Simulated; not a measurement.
End structure of a constructed model of the (111) surface of fcc Ni, ferromagnetic, a layer of In in place of the second plane (bottom of the slab: a bare face, its two planes held):

```yaml
crystal:
  lattice:
    - [2.48857, 0.00000, 0.00000]
    - [-1.24429, 2.15517, 0.00000]
    - [0.00000, 0.00000, 26.50000]
  atoms:
    - { symbol: Ni, position: [0.33333, 0.66667, 0.30423] }
    - { symbol: Ni, position: [0.66667, 0.33333, 0.38091] }
    - { symbol: Ni, position: [0.00000, 0.00000, 0.45728] }
    - { symbol: Ni, position: [0.33333, 0.66667, 0.53404] }
    - { symbol: In, position: [0.66667, 0.33333, 0.62717] }
    - { symbol: Ni, position: [0.00000, 0.00000, 0.71782] }
```

Model: 6-atom slab, 10.4 Å thick at the start (thin: gaps and levels are the slab's own), 17x17x1 mesh, Fermi-Dirac 0.1 eV, dipole correction, 2 atoms held, the rest relaxed; held to the start's symmetry, so lower structures may exist; spin-polarised, ending with about 2.4 μB a cell; orders that need a larger cell were not tried, no spin-orbit, no U. It is one candidate, not shown to be the stable structure of the face.

Q: Predict the work function of the top face from PBE run with an electronic-structure code.

A: 5.32 eV
